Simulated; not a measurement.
The parent structure is Ba2TaBiO6 (space group Fm-3m, No. 225; a = 8.5705 Å; a cell from a computed database, its experimental status unchecked).

Level of theory: PBEsol, scalar-relativistic without spin-orbit coupling.

For the base:

The band gap is 2.51 eV.

Perturbation: the cell is scaled by 1.0550 in all directions, atoms relaxed at fixed cell.

Q: What does the calculation give for the band gap and energy relative to the base after the change?

A: The band gap increases by 0.20 eV to 2.71 eV; the energy grows by 152 meV/atom.

With Bi and Ta present, leaving out spin-orbit coupling can change the band edges. The cells carry an imposed strain or load. Stability against distortions was not tested.
